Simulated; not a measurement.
**ZnF2: strain along the normal**

ZnF2 (rutile, P4_2/mnm, 12.197 Å³/atom at rest, c along z) under an equal strain ε in the (001) plane with the normal axis free, as in a coherent film. PBE in a plane-wave DFT program (PAW, default set), 420 eV, 7×7×10 Γ-centred mesh, Fermi-Dirac smearing 0.05 eV; ions are relaxed within the symmetry of each cell.

Here s stands for strain and y for normal strain.

| strain (%) | normal strain (%) |
|---|---|
| -1.20 | 1.14 |
| -0.60 | 0.56 |
| 0.00 | 0.00 |
| 0.60 | -0.53 |
| 1.20 | -1.03 |
| 3.00 | ? |

Fit y of the 5 rows that show it with a straight line. Means: s 0, y 0.028. About the means, the sum of products is -3.2580 and the sum of squares of s is 3.6000; the slope is their ratio. Least squares gives y = 0.028 - 0.9050·s. Residuals (row less fit): 0.026, -0.011, -0.028, -0.015, 0.028; standard error 0.029 (degrees of freedom: 3). The slope, -0.91 ± 0.02, is the elastic response of the normal axis, −2C13/C33.

Task: Predict the withheld y at s = 3.00 from the fit, and compare with the calculation.

Result: y = 0.028 - 0.9050 × 3.0 = -2.687%. The calculation gives -2.37%, 0.317% above the prediction (9.0 % of the range of y in the table). The row lies outside the fitted rows, so this is an extrapolation. From the scatter of the fitted rows alone, a prediction at this place has a standard error of 0.057%, so the miss is 5.6 times that.

One order more, fitted to all 11 runs of the series, follows each within 0.01, so the miss is the next term of a smooth law. Rows are the converged runs of the series near zero and its far end; series whose fitted rows scatter by over a few per cent of the range, as at a crossing or softening among them, aren't shown in this form. Most that stay on the fit to the last digits aren't either.
